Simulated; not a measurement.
The reference is Li in the bcc (W type) structure (space group Im-3m, No. 229; a = 3.435 Å; relaxed with 0.1 eV smearing). Axes: x, y, z lie along the cube axes.

Method: PBE (PAW; 420 eV plane waves; no spin-orbit coupling).

Before the change:

| Item | Result |
|---|---|
| Shortest interatomic distance | 2.975 Å |

Modification: uniaxial strain ε_zz = +1.00 %, all other strain components held at zero; the atoms relax in the strained cell.

Problem. Predict the new stress.

Solution. The stress (xx, yy, zz, yz, xz, xy; compression positive) comes out as (-0.1, -0.1, -0.1, 0.0, 0.0, 0.0) GPa.

Problem. What does the calculation give for the energy relative to the base after the change?

Solution. The energy hardly moves.

Problem. Estimate the effect on the shortest interatomic distance.

Solution. The shortest interatomic distance grows by 0.010 Å (2.975 Å → 2.985 Å).

No phonon test of stability was made.
